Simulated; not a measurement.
The parent structure is a 10-atom supercell of LiNbO₃ (space group R3c, No. 161) at its relaxed geometry.

```
LiNbO3
1.0
    5.13676     0.00000     0.00000
   -2.56838     4.44856     0.00000
    0.00000    -2.96571     4.62904
Li Nb O
2 2 6
Direct
  0.70208   0.40416   0.10625
  0.20208   0.40416   0.60625
  0.98410   0.96819   0.95229
  0.48410   0.96819   0.45229
  0.62226   0.49878   0.76353
  0.87652   0.14127   0.76353
  0.26475   0.88701   0.76353
  0.76475   0.14127   0.26353
  0.37652   0.49878   0.26353
  0.12226   0.88701   0.26353
```

Computed with r2SCAN (PAW; 500 eV plane waves; no spin-orbit coupling), earlier PAW set.

One neutral defect a cell, atoms relaxed at fixed cell.

One change was made to it. Results:

The pressure goes from zero to 9.5 GPa; the largest displacement of a host atom from its site in the perfect cell amounts to 0.17 Å.

### Question
What was done to the base?
A) Nb on a Li site (antisite)
B) H interstitial (started 1.74 Å from the nearest host atom)
C) Cu on a Nb site

### Answer
A, Nb on a Li site (antisite). For comparison, the pressure in the other runs: H interstitial (started 1.74 Å from the nearest host atom) gives 1.7 GPa; Cu on a Nb site gives -7.3 GPa.

In so small a cell the defect repeats every few ångströms: this is an ordered compound, not a dilute defect. Cu on a Nb site keeps local moments (0.58 μB on Cu) that cancel over the cell; another magnetic solution may exist. No Hubbard U is applied and the magnetic state is the run's own (Li2NbCuO6 without a net moment); other magnetic states, such as one with a net moment in the same cell, can change the pressure.
